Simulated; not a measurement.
Structure of amorphous Si12Te48 (periodic cell): The frame is taken from the quench, at a set temperature of 300 K (mean kinetic temperature of the stretch 323 K), run with the CHGNet potential and a short-range wall. The volume is set by the preparation, not predicted. It is a model cell: composition and starting density were chosen by hand, and all elements were melted together. Levels lie close to the Fermi energy in this frame, and no moments were tried. The stretch lasted under a few ps.

```xyz
60
Lattice="12.6673 0.0000 0.0000 0.0000 12.6673 0.0000 0.0000 0.0000 12.6673" Properties=species:S:1:pos:R:3 pbc="T T T"
Si     6.8961    11.5115     4.4057
Si    10.7631     7.2662    10.3507
Si     0.4130     8.8646     2.5189
Si     2.7410     1.8313    10.0880
Si     5.1624     4.8675     0.9493
Si     6.3519     5.9579     7.8520
Si     4.9151     0.1513     7.3398
Si    12.5547     0.7676     2.9865
Si     1.4294     7.8829     6.7353
Si     9.1905     1.6013     8.5986
Si     9.8774     0.4671     6.6272
Si     4.0143     9.3471     0.7073
Te     1.3084     3.9864    10.5719
Te     9.1762     1.7029     4.6002
Te     6.5061     2.1266     8.0070
Te     7.3322     4.1440     4.3213
Te     9.0935     1.4625    12.6580
Te     6.1917     6.5434     2.4076
Te    12.4072    12.6480     7.1662
Te    10.1404    10.3236     0.9006
Te     4.9373     4.5398     6.0419
Te     8.6270     8.3130    11.3585
Te     1.7847     6.7548     2.6136
Te     9.6965     5.9013     3.7986
Te    10.7072     7.1450     7.8583
Te     4.8725     0.2536     4.5003
Te     4.2048     5.6765     9.1432
Te     0.0060     5.0242     3.7001
Te     0.4177     5.6129     6.6101
Te    11.6118     2.3375     8.3184
Te    10.4111     4.7975    11.1955
Te     1.5947     2.5113     3.7088
Te     4.3517     8.0635    11.3410
Te     9.0658    12.2910    10.3357
Te     5.0836     1.8454    11.1085
Te     6.1015     4.5538    11.3564
Te     6.8837     8.2993     9.0404
Te     9.8696     4.1968     1.1216
Te    12.4632     9.2272     5.1995
Te    11.4685    11.0879     9.9495
Te     0.2000     7.9156    11.6005
Te     2.6894     4.5750     0.6494
Te     5.8927     2.4999     2.0645
Te     2.8125     1.6719     7.5253
Te     7.2620     9.2505     3.0023
Te     5.1183    11.6818     9.7618
Te    10.9714     7.7288     1.6038
Te     8.3041     4.3715     8.4124
Te     8.2201    11.1442     6.4959
Te     1.4294    10.3319     0.3228
Te     1.1894    12.5878    10.9152
Te     3.5397    10.6255     7.6547
Te    10.3076    11.8233     3.1625
Te     1.3841    11.7928     4.1747
Te    11.9451     1.3099     0.3781
Te     6.6430     7.9501     6.2597
Te     3.8667     0.2480     1.0768
Te     3.6541     7.5152     5.5204
Te     1.6150     8.7600     9.1097
Te     6.0026    11.0589     0.9824
```

These are PBE, scalar-relativistic without spin-orbit coupling, PAW (unnamed code default set, large-core Te) (plane waves to 420 eV) values and carry that method's errors. Sampling: one k-point at (1/4, 1/4, 1/4); Fermi-Dirac width 0.05 eV; no spin polarisation. One k-point is coarse where levels lie close to the Fermi energy, as here: forces can move by some tenths of an eV/Å on a denser mesh.

**Question.** What static pressure (without the ions' kinetic part) does the frame have on this sampling and cutoff?

**Answer.** 1.86 GPa

**Question.** Give the DFT forces beside those of the CHGNet potential, and the mean absolute difference of the components.

**Answer.** 
| atom | Fx | Fy | Fz | Fx CHGNet | Fy CHGNet | Fz CHGNet |
|---|---|---|---|---|---|---|
| Si1 | 0.69 | -0.67 | -0.66 | 0.40 | -0.58 | -0.62 |
| Si2 | -0.79 | -0.22 | 0.40 | -0.55 | -0.26 | 0.13 |
| Si3 | -0.03 | 0.75 | 0.44 | -0.01 | 0.78 | 0.34 |
| Si4 | -0.57 | 0.47 | -0.32 | -0.68 | 0.51 | 0.01 |
| Si5 | -0.36 | -1.12 | 0.11 | -0.03 | -1.06 | 0.61 |
| Si6 | -0.19 | -0.21 | -0.32 | 0.02 | 0.00 | -0.30 |
| Si7 | -0.29 | -0.07 | -0.55 | -0.22 | 0.02 | -0.20 |
| Si8 | -0.56 | -0.13 | -0.49 | -0.44 | 0.01 | -0.57 |
| Si9 | 0.10 | 0.20 | -0.51 | 0.12 | 0.28 | -0.44 |
| Si10 | -0.53 | -0.22 | -0.13 | -0.65 | -0.20 | 0.06 |
| Si11 | -0.74 | -0.33 | 0.23 | 0.29 | -0.18 | 0.53 |
| Si12 | -0.59 | 0.09 | 0.57 | -0.62 | 0.63 | 0.41 |
| Te13 | 0.53 | -0.44 | 0.19 | 0.52 | -0.40 | 0.14 |
| Te14 | 0.07 | 0.45 | -0.52 | -0.06 | 0.39 | -0.48 |
| Te15 | 0.39 | 0.37 | -0.06 | 0.52 | -0.16 | -0.13 |
| Te16 | -0.11 | 0.22 | -0.20 | -0.02 | -0.11 | 0.04 |
| Te17 | 0.03 | 0.47 | 0.50 | 0.11 | 0.13 | 0.14 |
| Te18 | -0.08 | 0.04 | 0.56 | 0.17 | 0.48 | 0.20 |
| Te19 | 0.13 | -0.50 | -0.48 | -0.27 | -0.28 | -0.26 |
| Te20 | -0.04 | 0.39 | -0.75 | -0.11 | 0.01 | -0.41 |
| Te21 | -0.05 | -0.53 | 0.13 | 0.01 | 0.15 | -0.04 |
| Te22 | 0.33 | -0.08 | 0.44 | 0.13 | -0.13 | 0.06 |
| Te23 | 1.33 | 0.34 | 0.07 | 1.05 | 0.10 | -0.31 |
| Te24 | -0.29 | 0.12 | 0.52 | -0.05 | -0.07 | 0.07 |
| Te25 | 0.02 | -0.15 | 0.06 | 0.10 | -0.08 | -0.13 |
| Te26 | -0.19 | 0.00 | 0.22 | -0.17 | 0.15 | 0.54 |
| Te27 | -0.35 | -0.64 | -0.25 | -0.41 | -0.17 | 0.27 |
| Te28 | -0.49 | -0.41 | -0.28 | -0.53 | -0.66 | 0.37 |
| Te29 | -0.33 | -0.40 | 0.92 | -0.26 | -0.36 | 0.30 |
| Te30 | 0.85 | 1.17 | 0.68 | 0.35 | 0.45 | 0.11 |
| Te31 | 0.16 | -0.16 | -1.18 | 0.19 | 0.22 | -0.40 |
| Te32 | -0.07 | -0.50 | 0.15 | 0.01 | 0.02 | 0.05 |
| Te33 | 0.32 | -0.07 | -0.14 | 0.09 | -0.34 | -0.39 |
| Te34 | -0.38 | -0.27 | -0.36 | -0.54 | 0.20 | -0.01 |
| Te35 | 0.20 | -0.33 | 0.23 | 0.00 | -0.42 | 0.09 |
| Te36 | 0.52 | 0.57 | -0.60 | 0.41 | 0.29 | -0.48 |
| Te37 | 0.36 | 0.51 | 0.40 | 0.10 | 0.08 | 0.07 |
| Te38 | -0.13 | -0.03 | 0.80 | -0.21 | -0.11 | 0.26 |
| Te39 | -0.26 | 0.21 | -0.10 | 0.20 | 0.01 | -0.42 |
| Te40 | -0.26 | -0.93 | -0.25 | 0.35 | -0.15 | -0.27 |
| Te41 | -0.04 | -0.43 | 0.00 | 0.42 | -0.02 | -0.16 |
| Te42 | -0.36 | -0.44 | -0.82 | -0.46 | -0.09 | -0.38 |
| Te43 | -0.15 | 0.21 | -0.06 | -0.34 | 0.54 | -0.18 |
| Te44 | -0.13 | 0.52 | -0.06 | -0.03 | 0.13 | 0.07 |
| Te45 | 0.02 | 1.13 | 0.66 | -0.20 | 0.56 | 0.23 |
| Te46 | -0.13 | -0.23 | 0.36 | -0.02 | -0.04 | -0.23 |
| Te47 | -0.24 | -0.32 | -0.45 | -0.36 | -0.14 | 0.20 |
| Te48 | 0.43 | 0.48 | -0.16 | 0.26 | 0.20 | -0.16 |
| Te49 | -0.02 | -0.48 | 0.72 | 0.23 | -0.13 | 0.42 |
| Te50 | 1.00 | 0.18 | 1.30 | 0.48 | -0.48 | 0.63 |
| Te51 | 0.67 | 0.42 | -0.25 | 0.11 | 0.07 | -0.04 |
| Te52 | 0.37 | -0.51 | -0.43 | 0.01 | -0.15 | 0.04 |
| Te53 | 0.11 | 0.18 | 0.71 | 0.15 | 0.39 | 0.35 |
| Te54 | 0.37 | 0.13 | 0.02 | 0.14 | -0.29 | 0.11 |
| Te55 | 0.27 | 0.02 | 0.05 | 0.18 | 0.00 | 0.45 |
| Te56 | 0.29 | 0.14 | -0.44 | -0.06 | -0.03 | -0.26 |
| Te57 | -0.18 | 0.58 | -0.22 | 0.30 | 0.13 | 0.11 |
| Te58 | -0.36 | 0.10 | -0.25 | 0.03 | 0.10 | 0.01 |
| Te59 | -0.12 | 0.27 | -0.04 | 0.03 | 0.11 | -0.01 |
| Te60 | -0.18 | 0.08 | -0.09 | -0.20 | -0.03 | -0.13 |
(forces in eV/Å)
Mean absolute difference 0.254 eV/Å against an r.m.s. DFT component of 0.45 eV/Å.
